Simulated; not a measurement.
A 55-atom cell of H interstitial in CoAl (Pm-3m), charge 0, off equilibrium (a step of a relaxation). Computed with PBE, PAW (plane waves to 420 eV). 4×4×4 shifted k-points, no spin polarisation. The relaxation began from host sites. No random moves were made, so the site's symmetry is held. Other starts of this defect can end lower.

```
55
Lattice="8.556 0.000 0.000 0.000 8.556 0.000 0.000 0.000 8.556" Properties=species:S:1:pos:R:3 pbc="T T T"
Al     0.000    -0.021    -0.051
Co     1.433     1.427     1.426
Al     0.000    -0.021     2.903
Co     1.429     1.428     4.281
Al     0.000    -0.003     5.704
Co     1.429     1.428     7.126
Al     0.000     2.862    -0.012
Co     1.426     4.276     1.426
Al     0.000     2.862     2.864
Co     1.429     4.280     4.280
Al     0.000     2.854     5.704
Co     1.429     4.280     7.127
Al     0.000     5.703    -0.002
Co     1.427     7.128     1.426
Al     0.000     5.703     2.854
Co     1.432     7.122     4.286
Al     0.000     5.700     5.704
Co     1.432     7.122     7.122
Al     2.854    -0.004    -0.005
Co     4.278     1.426     1.426
Al     2.854    -0.004     2.857
Co     4.278     1.426     4.279
Al     2.854    -0.001     5.704
Co     4.278     1.426     7.128
Al     2.855     2.855    -0.004
Co     4.278     4.278     1.426
Al     2.855     2.855     2.856
Co     4.278     4.278     4.279
Al     2.854     2.854     5.704
Co     4.278     4.278     7.129
Al     2.853     5.702     0.000
Co     4.278     7.129     1.426
Al     2.853     5.702     2.852
Co     4.278     7.127     4.279
Al     2.857     5.700     5.704
Co     4.278     7.127     7.128
Al     5.701    -0.004    -0.005
Co     7.123     1.427     1.426
Al     5.701    -0.004     2.857
Co     7.127     1.428     4.281
Al     5.701    -0.001     5.704
Co     7.127     1.428     7.126
Al     5.700     2.855    -0.004
Co     7.130     4.276     1.426
Al     5.700     2.855     2.856
Co     7.127     4.280     4.280
Al     5.702     2.854     5.704
Co     7.127     4.280     7.127
Al     5.703     5.702     0.000
Co     7.129     7.128     1.426
Al     5.703     5.702     2.852
Co     7.123     7.122     4.286
Al     5.699     5.700     5.704
Co     7.123     7.122     7.122
H      0.000     0.752     1.426
```

Question: Which atoms (counted from 1) feel the largest forces, and how much energy is released by the end of this relaxation?

Answer: 
| atom | Fx | Fy | Fz | size (eV/Å) |
|---|---|---|---|---|
| Al1 | 0.00 | -0.66 | -1.16 | 1.33 |
| Al3 | 0.00 | -0.66 | 1.16 | 1.33 |
| H55 | 0.00 | 1.15 | 0.00 | 1.15 |
Relaxation lowers the energy by 0.30 eV.
